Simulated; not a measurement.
Base system: CaO in the rock salt structure (space group Fm-3m, No. 225; a = 4.831 Å). Axes: x, y, z lie along the cube axes.

Calculations: unnamed code, PBE, PAW, cutoff 420 eV, spin-orbit coupling left out.

Strains are applied to the cell and any free atomic positions relax.

One change was made to it. Results:

```json
[
 {"quantity": "valence-band top at Γ (three highest levels, from the VBM)", "base": "0.00, 0.00, 0.00 eV", "after": "0.00, -0.05, -0.10 eV"},
 {"quantity": "smallest direct gap", "base": "4.03 eV", "after": "3.96 eV"},
 {"quantity": "energy relative to the base (free energy F)", "base": "0 meV/atom", "after": "+2.7 meV/atom"}
]
```

Question: Which change produced these results?
A. tensor shear ε_xy = +2.00 %
B. tensor shear ε_xy = +0.29 %
C. tensor shear ε_xy = +1.43 %
D. tensor shear ε_xy = +0.57 %

Answer: C, tensor shear ε_xy = +1.43 %. For comparison, the valence-band top at Γ in the other runs: tensor shear ε_xy = +2.00 % gives 0.00, -0.07, -0.13 eV; tensor shear ε_xy = +0.29 % gives 0.00, -0.01, -0.02 eV; tensor shear ε_xy = +0.57 % gives 0.00, -0.02, -0.04 eV.

Whether these cells are dynamically stable was not tested.
